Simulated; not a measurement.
The parent structure is Te (space group P3_121, No. 152; a = 4.5209 Å, c = 5.9543 Å; made of chains).

Level of theory: PBE (PAW, no spin-orbit coupling).

Base values:

```
Quantity   Result
--------  -------
Pressure  0.0 GPa
Band gap  0.23 eV
```

The change: every lattice vector is shortened by 2.78 %, atoms relaxed at fixed cell.

Problem. What happens to the pressure, energy relative to the base and band gap?

Solution. The pressure (mean of the normal stresses, compression positive) goes from zero to 2.7 GPa; the energy rises by 21 meV/atom; the band gap shrinks from 0.23 eV to about 0.05 eV.

With Te present, leaving out spin-orbit coupling can change the band edges. The cells carry an imposed strain or load. Whether these cells are dynamically stable was not tested. No dispersion term is included, though the crystal is made of layers, chains or molecules, so its spacings can come out too wide. The gap left under compression is only about as wide as the smearing. A zero or small gap of Te can be the functional's error rather than a property of the material.
